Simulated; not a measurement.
The parent structure is CdTe in the rock salt structure (space group Fm-3m, No. 225; a = 6.000 Å; relaxed with 0.1 eV smearing). Axes: x, y, z lie along the cube axes.

Method: plane-wave PAW DFT at the PBEsol level (unnamed code 420 eV), without spin-orbit coupling.

For the base:

```
Item                            Result
-----------------------------  -------
Shortest interatomic distance  3.000 Å
```

It is then changed as follows: biaxial strain −0.18 %, plane normal [110], relaxed out of plane (Cartesian); in-plane vectors clamped, the third vector and the atoms free.

Task: What does the calculation give for the shortest interatomic distance after the change?

Result: The shortest interatomic distance decreases by 0.005 Å to 2.995 Å.

Task: What does the calculation give for the energy relative to the base after the change?

Result: The energy stays essentially unchanged.

Task: What does the calculation give for the in-plane stress after the change?

Result: The mean in-plane stress (compression positive) comes out as +0.2 GPa.

No phonon test of stability was made. The final runs are not spin-polarised. This is not the structure that CdTe has at room temperature and ambient pressure.
